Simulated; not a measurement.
Step 2 of the relaxation of Si on the Hf site + O vacancy in monoclinic HfO2, charge 0: positions (Å) and forces (eV/Å). Computed with PBE, PAW (plane waves to 420 eV). 2×2×2 shifted k-points, no spin polarisation. The relaxation began from the geometry relaxed at the charge before, with small random moves.

```
95
Lattice="10.3230 0.0000 0.0034 0.0000 10.4240 0.0000 -1.8001 0.0000 10.5525" Properties=species:S:1:pos:R:3:forces:R:3 pbc="T T T"
Si     1.0179     0.2572     1.2867    0.1025   -0.6355   -0.8227
Hf     0.7996     2.3745     3.8480   -0.0724    0.0022   -0.2024
Hf     3.4327     2.8268     1.6404   -0.3343   -0.0341   -0.2520
Hf     3.0216     5.0373     4.2018    0.0053   -0.0960   -0.1708
O     -0.4522     0.9404     4.5713    0.0035   -0.0013   -0.0740
O      0.1264     1.4923     1.9412   -0.4369    0.5110    0.4445
O      1.4553     3.8703     5.1941   -0.0101    0.0473    0.0092
O      1.9059     4.0475     2.5426   -0.1071    0.1560    0.2483
O      2.4870     1.5147     3.0207    0.1138    0.0331    0.2762
O      2.2146     1.0682     0.3615    0.5283    0.0478    0.0708
O      4.2909     3.6152     3.3992    0.1158   -0.0541    0.0932
O      4.7091     4.2882     0.8083    0.0068   -0.0271   -0.0322
Hf     0.3026     0.2003     6.4406   -0.0852   -0.0467   -0.0074
Hf    -0.2612     2.2555     9.1537   -0.4504   -0.4776    0.0736
Hf     2.5598     2.8308     6.8883   -0.1568    0.1356    0.0634
Hf     2.1077     4.9338     9.4933   -0.1748   -0.1707   -0.0442
O     -0.9327     1.6120     7.1997   -0.1140    0.2157    0.0730
O      0.5671     3.6983    10.4857    0.2563    0.2819    0.1011
O      0.9315     3.8851     7.8494    0.4562    0.5186   -0.3761
O      1.3926     1.2573     8.2169    0.0704   -0.2919    0.1212
O      1.8740     1.3093     5.5473    0.0318    0.0560    0.0226
O      3.3718     3.5214     8.7158   -0.0346   -0.0386   -0.0144
O      3.7915     4.2861     6.0583    0.0175    0.0828   -0.0342
Hf     1.2181     5.4736     1.1145    0.0686   -0.4559    0.0838
Hf     0.7415     7.6094     3.7525   -0.1069   -0.0266    0.1377
Hf     3.4465     8.0803     1.4888    0.1864    0.0452    0.0245
Hf     3.0354    10.2795     4.1686   -0.0367    0.0736   -0.0695
O     -0.4219     6.1349     4.4797    0.0480    0.0010   -0.0585
O      0.0131     6.9577     1.8243    0.1037   -0.0060   -0.0315
O      1.4726     9.0860     5.0710    0.0532   -0.0122   -0.0309
O      1.8479     9.5475     2.3357   -0.1393    0.0131   -0.2154
O      2.3468     6.6183     2.7889   -0.0960    0.0846   -0.0603
O      2.8336     6.4222     0.1707   -0.1475   -0.0544   -0.0289
O      4.1790     8.7732     3.3787   -0.0610    0.0452   -0.0196
O      4.7314     9.5206     0.7610    0.0512   -0.0955    0.1856
Hf     0.3516     5.3858     6.4089   -0.0557    0.0716    0.1454
Hf    -0.1124     7.5313     8.9775    0.1789    0.0607    0.0771
Hf     2.6195     8.0398     6.7749   -0.1412   -0.0898   -0.0457
Hf     2.1316    10.1042     9.4420   -0.0124   -0.0284    0.0461
O     -1.3394     6.0913     9.7642    0.1721    0.1791   -0.0048
O     -0.8895     6.8642     7.1069   -0.0397   -0.1066   -0.0769
O      0.7336     8.8659    10.3135   -0.1932   -0.0565   -0.0908
O      1.0266     9.0876     7.7144    0.1575    0.2415    0.0182
O      1.4741     6.4407     8.0450    0.0790   -0.1454    0.0384
O      1.9047     6.5411     5.4188    0.0564   -0.0511    0.0005
O      3.3953     8.7384     8.6682    0.0239   -0.0058   -0.0625
O      3.8121     9.5164     6.0386   -0.0266    0.0173    0.0114
Hf     6.4006     0.2590     1.0949   -0.1069   -0.1907   -0.0476
Hf     5.9538     2.4062     3.7250    0.0331    0.0648    0.1161
Hf     8.6865     2.8063     1.5054    0.1980   -0.0079    0.1175
Hf     8.2072     4.9909     4.1461    0.0072   -0.1273   -0.0397
O      4.7604     0.9454     4.5161    0.0000    0.0489    0.0098
O      5.1430     1.6706     1.8722    0.0180    0.1084   -0.0132
O      6.6174     3.8918     5.1228   -0.0529   -0.0427    0.0134
O      7.1232     3.9589     2.4778   -0.1386    0.0427    0.0442
O      7.5331     1.2922     2.7643    0.0267    0.0341   -0.1588
O      7.9932     1.3262     0.1157   -0.0610    0.1641    0.0525
O      9.4416     3.5001     3.3685    0.0501    0.0403    0.1138
O      9.8968     4.2537     0.7741   -0.0058    0.0850   -0.0036
Hf     5.5010     0.2387     6.3855    0.1037   -0.2035   -0.0015
Hf     5.0591     2.3523     9.0293   -0.2324    0.2253   -0.0522
Hf     7.7411     2.8188     6.8292    0.1961    0.0690   -0.1890
Hf     7.2723     4.9846     9.4399    0.1258   -0.1937    0.1045
O      3.8002     0.9240     9.7957    0.0501    0.1702   -0.0447
O      4.2557     1.6770     7.1550    0.1076   -0.0729    0.1182
O      5.7276     3.8704    10.4408   -0.0487   -0.1446   -0.1817
O      6.1599     3.9424     7.7742   -0.1115    0.0024    0.0028
O      6.6261     1.2760     8.0198   -0.1108    0.0904    0.0602
O      7.0972     1.3475     5.3993   -0.0422    0.0036    0.0557
O      8.4731     3.5026     8.7224    0.0695   -0.0506   -0.1574
O      8.9713     4.2561     6.0258    0.0284    0.0239   -0.0091
Hf     6.3839     5.4533     1.0812   -0.0585   -0.1002    0.0755
Hf     5.9187     7.6360     3.7043    0.0262   -0.0741    0.0325
Hf     8.6445     8.0885     1.5103    0.1121    0.1169   -0.0993
Hf     8.1851    10.2212     4.1760    0.0271    0.0647    0.1066
O      4.7178     6.1741     4.4926   -0.0191   -0.0240    0.0377
O      5.1678     6.9458     1.8299    0.0782   -0.0213   -0.0380
O      6.5956     9.1006     5.1290    0.0091   -0.0535   -0.0176
O      7.0535     9.1897     2.5041    0.0620   -0.0728   -0.1646
O      7.5572     6.5402     2.7354   -0.1431   -0.0357   -0.0197
O      8.0116     6.5550     0.1122   -0.1599    0.0811   -0.0271
O      9.4245     8.8016     3.3461   -0.0208    0.0414   -0.0469
O     10.1140     9.6717     0.6876   -0.0005   -0.1260    0.4187
Hf     5.5066     5.4241     6.3581    0.0053    0.0044   -0.0162
Hf     5.0818     7.5797     9.0076    0.0586    0.3532   -0.0215
Hf     7.7413     8.0227     6.7865    0.0060    0.1717    0.1376
Hf     7.3961    10.2609     9.4039    0.6125    0.1466   -0.1137
O      3.8317     6.1176     9.7493    0.1684    0.0054    0.1132
O      4.3146     6.9030     7.1331   -0.0255   -0.0071   -0.0502
O      5.8652     9.1284    10.4041   -0.3718   -0.4586    0.6116
O      6.2048     9.1687     7.7933   -0.1548   -0.1839   -0.4256
O      6.6449     6.4705     8.0136    0.0425   -0.0045    0.1290
O      7.0900     6.5430     5.3712   -0.0472    0.0478   -0.0758
O      8.5943     8.7814     8.6422   -0.1589    0.0123    0.0502
O      8.9761     9.4406     6.0008   -0.0076    0.0591   -0.0455
```

The cell's energy here lies 0.45 eV above the relaxed end, reached after 15 steps.
